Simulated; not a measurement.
Starting geometry of a relaxation of a model of amorphous Si29O58 on silicon (001), as a relaxation without the moments of this run left it. It is a model cell: composition and starting density were chosen by hand.

```xyz
143
Lattice="10.9400 0.0000 0.0000 0.0000 10.9400 0.0000 0.0000 0.0000 21.5924" Properties=species:S:1:pos:R:3 pbc="T T T"
Si     1.8035     1.5073     0.2803
Si     3.3009     3.4378     0.4892
Si     0.9448     6.4296     0.4152
Si     4.3461     9.6974     0.3493
Si     5.9758     0.6728     0.2045
Si     9.6760     4.2420     0.5507
Si     7.0781     6.8101     0.4918
Si     9.1577     9.2112    21.5451
Si    10.8381     2.4427     1.5016
Si     2.6671    10.7601     1.6700
Si    10.6958     8.1631     1.5151
Si     2.4668     5.2269     1.7476
Si     5.1714     2.4862     1.5634
Si     7.8864    10.7266     1.3800
Si     5.3437     7.9843     1.6179
Si     8.1899     5.3782     1.9748
Si     1.0770     3.8658     3.0488
Si     3.9318     1.1970     3.1292
Si     1.1640     9.4306     2.9128
Si     3.9141     6.6528     2.9507
Si     6.5833     3.8930     2.9073
Si     9.2687     1.1444     2.7795
Si     6.6171     9.4667     2.9870
Si     9.4846     6.9106     3.1371
Si    10.6507    10.7837     4.2544
Si     2.4869     2.5613     4.4134
Si    10.7260     5.3560     4.3440
Si     2.5563     8.0662     4.2822
Si     5.2542    10.7290     4.4881
Si     7.8859     2.4645     4.2363
Si     5.2870     5.2986     4.3293
Si     8.0046     8.2121     4.4180
Si     1.0439     1.1955     5.6764
Si     3.8999     3.9421     5.7095
Si     1.2410     6.6733     5.6754
Si     3.7905     9.3989     5.8220
Si     6.6410     1.1400     5.8478
Si     9.1542     4.0274     5.4486
Si     6.6389     6.7611     5.6666
Si     9.3843     9.4987     5.8285
Si    10.6411     2.8136     6.7539
Si     2.2094    10.6641     7.1418
Si    10.7713     7.9996     7.0030
Si     2.7070     5.4116     7.1080
Si     5.1499     2.5224     7.1296
Si     8.0540    10.8050     7.3283
Si     5.2683     8.0289     7.1171
Si     7.9732     5.3596     6.9971
Si     0.6068     4.7098     7.6479
Si     3.3027     1.4324     8.3293
Si     1.1712     9.0399     8.5962
Si     4.3386     6.3846     8.5445
Si     6.5361     4.0643     8.3034
Si     9.2708     2.4446     8.6898
Si     6.5309     9.4373     8.5268
Si     9.8074     6.2377     8.2408
Si     3.1812     3.6332    19.0466
Si     5.2119     0.8740    14.5620
Si     7.3772     8.8506    11.3971
Si     2.5135     1.1198    16.3444
Si     4.5505     0.5351    10.1290
Si    10.2660     5.9456    16.0455
Si     0.9919     7.6243    15.6905
Si     2.9794     7.7005    19.7716
Si     4.4455     4.7978    12.9448
Si     5.9611     2.3742    12.0553
Si     8.4095     0.6473    12.2396
Si     1.2991     7.9904    12.5387
Si     7.6324     4.6971    20.0801
Si     1.1168     2.1718    10.2089
Si     9.5295     6.6986    11.5117
Si     5.0998     9.0227    13.3884
Si     0.1810    10.4359    10.9995
Si     7.4241     5.7691    15.9623
Si     5.3138     6.4793    15.3002
Si     5.9288     2.3110    19.0320
Si     0.8065     3.4080    14.9796
Si     2.2657     4.1516    12.3491
Si     1.7725     1.2203    18.7092
Si     0.6718    10.6348    16.5818
Si     9.0936     6.6554    18.1300
Si     3.3228     6.4748    17.6080
Si     9.5942     1.2622    14.9843
Si     3.0101     6.7554    11.3467
Si     7.2218     2.5490    16.3557
O      0.8498     9.5329    12.1866
O     10.8531     9.5511     9.6536
O      8.7519     5.3635    19.1115
O      8.7539     2.1175    16.0712
O      4.7438     6.6266    16.8765
O      4.9678     1.5773    13.1015
O      8.5485     3.7266    21.0383
O      6.0728     1.1957    20.2059
O      1.3923     4.2823    13.7362
O      5.5240    10.5711     9.1664
O      4.9161     7.8797    14.5990
O      8.8699     5.8453    15.1227
O      8.6799     0.5813    13.8374
O      6.2884     1.9020    15.2072
O      2.1450     6.8602    16.5947
O      6.5109     3.7685    19.3999
O      6.6849     5.8218    20.8143
O      1.9795     2.6037    15.8000
O      1.7305     2.8906    18.8736
O     10.7738     5.3167    21.4597
O      3.1265     4.9765    18.1458
O      0.7922     8.9999    16.5777
O      1.8188     7.0073    20.6309
O     10.7120     2.2896    14.3764
O      5.4308     5.1796     8.9770
O      9.8445     0.3780    11.5159
O     10.2659    10.9328    15.7300
O      5.7439    10.3022    14.2977
O      2.1241     2.4962     8.9331
O      8.8269     8.1985    11.7104
O      6.7569     1.8151    17.7365
O      8.8202     0.8475     8.4613
O      3.8911     0.7970    15.5290
O      3.6329     7.0845     9.8604
O      7.5808     2.0617    12.0461
O      7.4085    10.4684    11.6338
O     10.4962     2.5702     9.8620
O      7.6503     6.7652    17.2670
O      3.5094     4.1113    20.5614
O      3.7767     8.9213    20.4469
O      2.0789     5.3738    11.2527
O      9.6771     6.4087     9.8781
O      1.2894     0.5905    10.5208
O      6.2952     8.3057    12.4658
O      4.3341     6.2740    12.2124
O      4.6411     5.1628    14.5453
O      8.0198     7.9700    21.4157
O      7.1466     4.1813    16.3899
O      7.0431     8.5382     9.8183
O      0.0932     4.4824    15.9846
O      0.4738     0.3346    18.1309
O      1.5500     7.9454    14.1814
O      5.7437     3.9715    12.3432
O      1.6821     2.8579    11.5634
O      4.3573     2.5747    18.6028
O      1.8534     0.8000    20.3251
O      0.0615     6.9622    12.2134
O      5.3917     1.9021    10.5969
```

The numbers are results of PBE, scalar-relativistic without spin-orbit coupling (plane waves to 420 eV, PAW), not measurements. Sampling: the zone centre alone; Fermi-Dirac width 0.01 eV; collinear spin, started from moments on atoms (at the end a net moment of 0.0 μB, with unpaired spins of both signs, a broken-symmetry state; no other order was tried). The cell may change along c alone.

Bonds are counted up to Si-Si 2.60 Å, Si-O 1.92 Å, O-O 1.58 Å. Two cations that share two anions don't count as bonded, nor two that share one unless they lie closer than Si-Si 2.38 Å.

**Question.** What does the relaxation do?

**Answer.** The energy falls by 1 meV/atom in 16 steps, and the largest force component goes from 0.73 to 0.021 eV/Å. The calculation finished and met its thresholds. The volume changes by +0.2 %, to 2590.3 Å³. Stress components of up to 0.9 GPa stay. Mean coordination at one set of cut-offs (Si counts both Si and O neighbours; crystal and film together): Si 3.88 to 3.88, O 2.00 to 2.00.

**Question.** Which 6 atoms move most, and how (Å, apart from the cell's own change and a common shift)?

**Answer.** 
| atom | dx | dy | dz |
|---|---|---|---|
| O96 | 0.20 | -0.08 | 0.13 |
| O129 | -0.19 | 0.07 | -0.11 |
| Si72 | 0.06 | -0.08 | 0.18 |
| O115 | -0.16 | -0.11 | 0.05 |
| Si75 | 0.05 | -0.13 | 0.12 |
| Si61 | 0.01 | 0.15 | -0.08 |
